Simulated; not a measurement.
Abridged output:

```
Pseudopotential: Ni, paw, valence charge 18
Pseudopotential: Si, paw, valence charge 4
Crystal: 3 atoms, lattice volume = 40.426 Å³
Basis set: ecut = 420 eV, 773 PW (Γ), exchange–correlation on 54×54×54 points (8 copies of the dense FFT grid, shifted against one another)
Bands: 17, of which v1, the nominal top of the filled ones, is band 13 counted from 1 (12 counted from 0)
Symmetry: 8 space group operations
k-points: 865 of 5832
Functional: x = pbe(κ = 0.804, μ = 0.2195149727645171), c = pbe(β = 0.06672455060314922)
SCF iter   1: F=—  HF=-7113.330136 eV  |F-HF|=—  |Δ(HF+E_count)|=         —  Δρ=9.73e-2  dr2=4.60e0  ethr=3.10e-3  ⟨swp⟩=5.6  Hψ=75881  notcnv=0
SCF iter   2: F=—  HF=-7112.748062 eV  |F-HF|=—  |Δ(HF+E_count)|=   5.82e-1  Δρ=3.79e-2  dr2=1.06e0  ethr=3.10e-3  ⟨swp⟩=2.5  Hψ=29485  notcnv=0
SCF 1 converged in 10 iterations: F = -7112.425165 eV  dr2 = 1.16e-10
SCF converged after 10 iterations
Free energy (F): -7112.425165 eV
Internal energy: -7112.396088 eV  (E = F + TS)
E sigma→0 (E₀):  -7112.410627 eV
Entropy (-TS):   -0.029077 eV (-9.692 meV/atom)
Fermi energy:    12.777154 eV
--- Forces (eV/Å), atoms counted from 1 ---
  atom   1  Ni     0.00000000     0.00000000     0.00000000
  atom   2  Si     0.00000000    -0.00170514     0.00000000
  atom   3  Si     0.00000000     0.00170514    -0.00000000
--- Stress (GPa, compression-positive) ---
       -0.379444       0.000000       0.000000
        0.000000      -0.255788       0.000000
        0.000000       0.000000       0.017428
  P = ⅓ Tr σ = -0.2059 GPa (-2.059 kbar)
```

Question: What was computed, and what are the main results?

Answer: NiSi2, 3 atoms in the cell, with plane-wave PAW DFT at the PBE level (420 eV), spin-orbit coupling left out, earlier PAW set. The last SCF converged to F = -7112.425165 eV, or -2370.8084 eV per atom, at a pressure of -0.21 GPa. The total energy compares only with runs of the same code, potentials and settings.

A biaxial case was relaxed in a doubled cell and then solved in the primitive one. The cells carry an imposed strain or load. Stability against distortions was not tested. The final runs are not spin-polarised. The cell was made from NiSi$_{2}$ (space group Fm-3m, No. 225; non-magnetic) by this change: biaxial strain +0.14 %, plane normal [110], relaxed out of plane.
